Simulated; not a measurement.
A structure of (SrTiO3)5/(SrZrO3)4 cubic perovskite (001) superlattice on SrTiO3 (SrZrO3 held in this type, which need not be the stable form; untilted and non-polar, as the cell's symmetry holds it, where a distortion can lie lower) off equilibrium:

```yaml
crystal:
  lattice:
    - [3.93647, 0.00000, 0.00000]
    - [0.00000, 3.93647, 0.00000]
    - [0.00000, 0.00000, 36.99087]
  atoms:
    - { symbol: Sr, position: [0.00000, 0.00000, 0.00000] }
    - { symbol: O, position: [0.50000, 0.50000, 0.00000] }
    - { symbol: Ti, position: [0.50000, 0.50000, 0.05321] }
    - { symbol: O, position: [0.50000, 0.00000, 0.05321] }
    - { symbol: O, position: [0.00000, 0.50000, 0.05321] }
    - { symbol: Sr, position: [0.00000, 0.00000, 0.10642] }
    - { symbol: O, position: [0.50000, 0.50000, 0.10642] }
    - { symbol: Ti, position: [0.50000, 0.50000, 0.15963] }
    - { symbol: O, position: [0.50000, 0.00000, 0.15963] }
    - { symbol: O, position: [0.00000, 0.50000, 0.15963] }
    - { symbol: Sr, position: [0.00000, 0.00000, 0.21283] }
    - { symbol: O, position: [0.50000, 0.50000, 0.21283] }
    - { symbol: Ti, position: [0.50000, 0.50000, 0.26604] }
    - { symbol: O, position: [0.50000, 0.00000, 0.26604] }
    - { symbol: O, position: [0.00000, 0.50000, 0.26604] }
    - { symbol: Sr, position: [0.00000, 0.00000, 0.31925] }
    - { symbol: O, position: [0.50000, 0.50000, 0.31925] }
    - { symbol: Ti, position: [0.50000, 0.50000, 0.37246] }
    - { symbol: O, position: [0.50000, 0.00000, 0.37246] }
    - { symbol: O, position: [0.00000, 0.50000, 0.37246] }
    - { symbol: Sr, position: [0.00000, 0.00000, 0.42567] }
    - { symbol: O, position: [0.50000, 0.50000, 0.42567] }
    - { symbol: Ti, position: [0.50000, 0.50000, 0.47888] }
    - { symbol: O, position: [0.50000, 0.00000, 0.47888] }
    - { symbol: O, position: [0.00000, 0.50000, 0.47888] }
    - { symbol: Sr, position: [0.00000, 0.00000, 0.53209] }
    - { symbol: O, position: [0.50000, 0.50000, 0.53209] }
    - { symbol: Zr, position: [0.50000, 0.50000, 0.59058] }
    - { symbol: O, position: [0.50000, 0.00000, 0.59058] }
    - { symbol: O, position: [0.00000, 0.50000, 0.59058] }
    - { symbol: Sr, position: [0.00000, 0.00000, 0.64907] }
    - { symbol: O, position: [0.50000, 0.50000, 0.64907] }
    - { symbol: Zr, position: [0.50000, 0.50000, 0.70755] }
    - { symbol: O, position: [0.50000, 0.00000, 0.70755] }
    - { symbol: O, position: [0.00000, 0.50000, 0.70755] }
    - { symbol: Sr, position: [0.00000, 0.00000, 0.76604] }
    - { symbol: O, position: [0.50000, 0.50000, 0.76604] }
    - { symbol: Zr, position: [0.50000, 0.50000, 0.82453] }
    - { symbol: O, position: [0.50000, 0.00000, 0.82453] }
    - { symbol: O, position: [0.00000, 0.50000, 0.82453] }
    - { symbol: Sr, position: [0.00000, 0.00000, 0.88302] }
    - { symbol: O, position: [0.50000, 0.50000, 0.88302] }
    - { symbol: Zr, position: [0.50000, 0.50000, 0.94151] }
    - { symbol: O, position: [0.50000, 0.00000, 0.94151] }
    - { symbol: O, position: [0.00000, 0.50000, 0.94151] }
```

Calculation: PBE (plane waves to 420 eV, PAW). Spin–orbit coupling is left out; the runs are not spin-polarised. Its k-point mesh 6×6×1, Fermi–Dirac width 0.01 eV.

Question: What forces act on the atoms (eV/Å, in the order given), and what is the pressure?

Answer: 
```
atom     Fx     Fy      Fz
----  -----  -----  ------
Sr1   0.000  0.000   0.206
O2    0.000  0.000  -0.082
Ti3   0.000  0.000  -0.162
O4    0.000  0.000  -0.022
O5    0.000  0.000  -0.022
Sr6   0.000  0.000   0.025
O7    0.000  0.000   0.035
Ti8   0.000  0.000  -0.002
O9    0.000  0.000  -0.002
O10   0.000  0.000  -0.002
Sr11  0.000  0.000   0.001
O12   0.000  0.000   0.002
Ti13  0.000  0.000   0.000
O14   0.000  0.000   0.000
O15   0.000  0.000   0.000
Sr16  0.000  0.000  -0.001
O17   0.000  0.000  -0.002
Ti18  0.000  0.000   0.002
O19   0.000  0.000   0.002
O20   0.000  0.000   0.002
Sr21  0.000  0.000  -0.025
O22   0.000  0.000  -0.035
Ti23  0.000  0.000   0.162
O24   0.000  0.000   0.022
O25   0.000  0.000   0.022
Sr26  0.000  0.000  -0.206
O27   0.000  0.000   0.082
Zr28  0.000  0.000   0.120
O29   0.000  0.000   0.017
O30   0.000  0.000   0.017
Sr31  0.000  0.000  -0.019
O32   0.000  0.000  -0.029
Zr33  0.000  0.000   0.000
O34   0.000  0.000   0.001
O35   0.000  0.000   0.001
Sr36  0.000  0.000   0.000
O37   0.000  0.000   0.000
Zr38  0.000  0.000   0.000
O39   0.000  0.000  -0.001
O40   0.000  0.000  -0.001
Sr41  0.000  0.000   0.019
O42   0.000  0.000   0.029
Zr43  0.000  0.000  -0.120
O44   0.000  0.000  -0.017
O45   0.000  0.000  -0.017
```

Pressure: 8.10 GPa.
